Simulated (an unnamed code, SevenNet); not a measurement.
## Antifluorite K2Te: lattice parameter a by level of theory

No measured value is used here.

```csv
level (code),value (Å)
SevenNet-0,8.254
SevenNet-l3i5,8.203
LDA (unnamed code),(withheld)
PBE-D3(BJ) (unnamed code),8.081
```

### Question
Some entries are withheld; supply them.

### Answer

- LDA (unnamed code), value (Å): 7.929

SevenNet-0, SevenNet-l3i5, PBE-D3(BJ): the relaxation could not lower the start's symmetry, so the cell can be a saddle point above a distorted one. The unnamed code's density-functional and Hartree–Fock values are scalar-relativistic unless marked +SOC, with PAW data made under PBE.

Machine-learned potentials (SevenNet-0, SevenNet-l3i5) are trained on DFT data: a solid inside that data is no test of them.
